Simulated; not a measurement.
Structure of amorphous zirconia (Zr37O74) (periodic cell):

```xyz
111
Lattice="11.2283 0.0000 0.0000 0.0000 11.2283 0.0000 0.0000 0.0000 11.2283" Properties=species:S:1:pos:R:3 pbc="T T T"
Zr     5.3215     8.0438     5.7205
Zr     2.5153     2.4619     3.9997
Zr     0.8658     0.8263     1.3970
Zr     8.1135     8.4943     3.8740
Zr     9.3582     5.2770     2.1013
Zr     9.3692     6.2183     9.8442
Zr     8.7585     1.4701     1.9269
Zr     8.3990     6.1825     6.7448
Zr     5.8433     3.2544     2.4256
Zr     2.9514     2.4862     7.2083
Zr     6.3062     0.8700     0.0660
Zr     2.6552    10.5234     4.9374
Zr     0.2712     4.7954     5.3092
Zr    10.4879    10.9127     4.2306
Zr     6.6169     6.6268     0.5817
Zr     4.2497     6.0673     2.7620
Zr     1.3900     4.7422     1.7392
Zr     8.4501     3.2398     4.8020
Zr     7.0703     8.8393     9.2188
Zr     4.0968     3.4102    10.3603
Zr     9.0656    10.5875     7.1763
Zr     5.0735     5.9729     8.6225
Zr     0.6903     7.8554     6.4185
Zr     7.6670     3.0060     8.7255
Zr     5.7310     0.3814     8.0864
Zr    10.9729     9.2218     9.3156
Zr     5.7318    10.8520     3.4135
Zr     2.7074     0.0674    10.0315
Zr     1.7396     5.4824     8.7665
Zr     9.4052     0.7103    10.0893
Zr     9.2806     9.3757     0.9783
Zr     3.7031     9.1974     1.2318
Zr    10.9503     2.1407     7.2968
Zr     5.7052     3.8267     6.1834
Zr     3.1480     8.6993     8.4830
Zr     0.2070     3.1976    10.4403
Zr     0.8950     7.8922     3.0832
O      6.6753     1.2613     2.2289
O      1.1492     3.1702     8.4200
O     10.5531     9.1395     7.2818
O     10.3568     0.0557     2.2262
O      1.2335     1.4171    10.6248
O      7.6140     8.4508     0.1065
O      2.6388     8.7248     6.4705
O     11.1403     5.2570     9.6837
O      9.8472     4.6262     3.9826
O      9.0249     9.8204     5.2126
O      3.2840     6.7574     9.2351
O      1.0339     7.6402     8.5373
O      9.9858     3.5959     6.2917
O      1.3580     5.6723     6.8597
O      6.4908     6.9236     9.7768
O      3.3367     1.8011     9.2008
O      8.9091     9.9045     9.2706
O      3.9205     3.9881     2.8186
O      8.3726     5.4883     0.1850
O      8.5913     7.5155     8.3996
O      9.8784     2.6793     9.1539
O      2.4555    10.9280     0.8511
O      2.4347     0.7081     6.3094
O      8.5886     4.9330     8.4301
O      5.1639     8.1513     7.9335
O      7.4503     4.9507     5.4565
O     10.7393    10.4214    11.0737
O      4.0209    10.6250     8.3844
O      0.7012     9.4236     4.8405
O      6.2969     2.9255     4.3415
O      6.1342    10.5522     9.9698
O      6.0875     5.2695     2.1317
O      4.6462    10.0741     5.2179
O      2.5547     9.1507     2.9203
O     10.2590     8.8109     2.8080
O      2.4341     6.5416     1.9412
O      5.1602     5.0257    10.7386
O      8.2301     6.9982     2.3981
O      8.1534     3.4705     2.4005
O      1.4422     4.3193     3.7248
O      1.6921     2.5555     1.9829
O      1.2392     0.6243     3.7618
O      7.5415     2.6793     6.6583
O      6.1123     4.1984     8.2403
O      7.9374    10.1641     2.7656
O      5.1742    10.4860     1.5493
O      4.9847     1.9192     6.9986
O      8.0261     0.9438     8.4307
O      4.2570     6.9636     4.4422
O      6.1283     8.8380     3.8257
O     10.3293     1.8335     0.5138
O     10.6347     0.3135     8.4640
O     11.1549     6.2877     2.1878
O      1.5542    10.1148     8.9965
O     10.2836     0.6751     6.0298
O      6.9920    10.0695     7.3653
O      3.9447     0.8371     3.7345
O      1.0267     6.7883     4.6461
O     10.2467     7.9011    10.7717
O      9.1140     1.4726     3.9270
O      7.8911     2.1636    10.9330
O      5.8491     1.9451     9.5463
O      8.2509    11.1257     0.4581
O     10.8320     4.2312     0.9239
O      3.5309     4.3383     8.4355
O      7.3527     7.6537     5.6991
O      1.1953     2.8814     5.8276
O      5.2741     5.9289     6.6003
O      4.8792     2.3268     0.7139
O      4.9464     7.5316     1.4029
O      3.4994     9.2079    10.5080
O     10.1976     6.5163     6.0971
O      3.7089     3.4358     5.5041
O      2.1636     4.2099    10.9408
```

The numbers are results of PBE, scalar-relativistic without spin-orbit coupling (plane waves to 420 eV, PAW), not measurements.

The cell was melted and quenched by ab initio molecular dynamics and then relaxed. The hot cell started wider than the set density and was brought back towards it in steps. It is a model cell: composition and starting density were chosen by hand, and all elements were melted together. No dispersion term was used. Its density started from a set value of 5.35 and ended at 5.35 g/cm³. The quench (nominally 270 K/ps over its main leg) was far faster than any real one, so the model tends to hold more defects than a real film. One small periodic cell is one sample of the glass; other quenches scatter about these values. The volume was held where the preparation left it, at a PBE pressure of 1.6 GPa. Stress components on the final sampling reach 2.2 GPa.

Neighbours within Zr-Zr 3.41 Å, Zr-O 2.66 Å, O-O 1.58 Å count as bonded. Two cations that share two anions don't count as bonded, nor two that share one unless they lie closer than Zr-Zr 3.32 Å.

**Question.** Give the coordination numbers, mean bond lengths and angles.

**Answer.** 
| Property | Result |
|---|---|
| Mean coordination of Zr by anions | 6.51 (4 with 5, 11 with 6, 21 with 7, 1 with 8); 2 close contacts or bonds to cations besides |
| Mean coordination of O | 3.26 (2 with 2, 51 with 3, 21 with 4) |
| Mean Zr-O bond | 2.164 Å (spread 0.126 Å, 241 counted) |
| Mean Zr-Zr close contact | 3.314 Å (spread 0.000 Å, 1 counted) |
| Bond angle at Zr | mean 101.8°, spread 29.4° |
| Bond angle at O | mean 113.2°, spread 18.3° |

**Question.** List the pairs of like atoms that count as bonded by the rules above.

**Answer.** Zr16-Zr17 (3.31 Å).
